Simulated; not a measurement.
For rock-salt LaN, LDA (plane waves, PAW) gives:

```
Property                         Value
-----------------------------  -------
lattice parameter a            5.217 Å
bulk modulus B0                136 GPa
band gap at the measured cell  0.00 eV
```

Question: What does PBE0 (plane waves, PAW) give for the same quantities?

Answer: 
- lattice constant a: 5.289 Å (rises by 1.4 %)
- bulk modulus: 136 GPa (is nearly the same)
- band gap at the measured cell: 1.46 eV (goes up by 1.46 eV)

Changes are worked out from the printed values.

Unless a cell is named, each level is at its own relaxed cell (LDA 17.75, PBE0 18.50 Å³/atom).

Levels without +SOC have no spin–orbit coupling; where heavier elements are present it shifts gaps, mostly down, and can invert bands. A gap of zero means that the bands touch or overlap. Density-functional gaps are differences of (generalised) Kohn–Sham levels.

The program's density-functional and Hartree–Fock values are scalar-relativistic unless marked +SOC, with PAW data made under PBE.
